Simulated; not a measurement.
The reference is MoSi$_{2}$ (space group I4/mmm, No. 139; a = 3.217 Å, c = 7.875 Å; relaxed with 0.1 eV smearing). Axes: x, y, z lie along a, b, c of the conventional cell.

Computed with Kohn–Sham DFT with the PBE functional, run with PAW and 420 eV plane waves, no spin-orbit coupling.

One change was made to it. Results:

The shortest interatomic distance goes up by 0.005 Å, from 2.597 Å to 2.603 Å; the energy hardly moves; the space group is still I4/mmm (No. 139).

**Question.** Which change produced these results?
(A) tensor shear ε_yz = −1.29 %
(B) biaxial strain +1.53 %, plane normal [001]
(C) tensor shear ε_yz = +0.98 %
(D) 1 GPa uniaxial tension along z
(E) uniaxial strain ε_xx = +2.38 %

**Answer.** D, 1 GPa uniaxial tension along z. For comparison, the shortest interatomic distance in the other runs: biaxial strain +1.53 %, plane normal [001] gives 2.580 Å; tensor shear ε_yz = −1.29 % gives 2.597 Å; uniaxial strain ε_xx = +2.38 % gives 2.593 Å; tensor shear ε_yz = +0.98 % gives 2.598 Å.

Relaxations keep the symmetry that start and load share; stability was not tested.
